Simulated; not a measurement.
The reference is ZnSe in the zinc blende structure (space group F-43m, No. 216).

```cif
data_Se4Zn4
_chemical_formula_sum 'Se4 Zn4'
_space_group_name_H-M_alt 'F-43m'
_space_group_IT_number 216
_space_group_name_Hall 'F -4 2 3'
_cell_length_a 5.63351
_cell_length_b 5.63351
_cell_length_c 5.63351
_cell_angle_alpha 90.000
_cell_angle_beta 90.000
_cell_angle_gamma 90.000
loop_
_atom_site_label
_atom_site_type_symbol
_atom_site_symmetry_multiplicity
_atom_site_Wyckoff_symbol
_atom_site_fract_x
_atom_site_fract_y
_atom_site_fract_z
_atom_site_occupancy
Se1 Se 4 c 0.25000 0.25000 0.25000 1
Zn1 Zn 4 a 0.00000 0.00000 0.00000 1
```
(The calculation used a cell of 2 atoms; values per cell refer to that cell.)

Level of theory: PBEsol, no spin-orbit coupling.

One change was made to it. Results:

The shortest interatomic distance drops by 0.043 Å (2.439 Å → 2.396 Å); the density grows by 1.372 g/cm³ to 6.74 g/cm³; the band gap goes from 1.24 eV to zero.

### Question
Which of these changes matches the shifts?
A) Se → Br
B) Se → S
C) Se → Pd

### Answer
C, Se → Pd. For comparison, the shortest interatomic distance in the other runs: Se → S gives 2.319 Å; Se → Br gives 2.725 Å.

Stability against distortions was not tested. As relaxed here, ZnPd and ZnBr are hypothetical phases, not in the database extracts checked. The final runs are not spin-polarised. An odd electron count without spin: ZnBr.
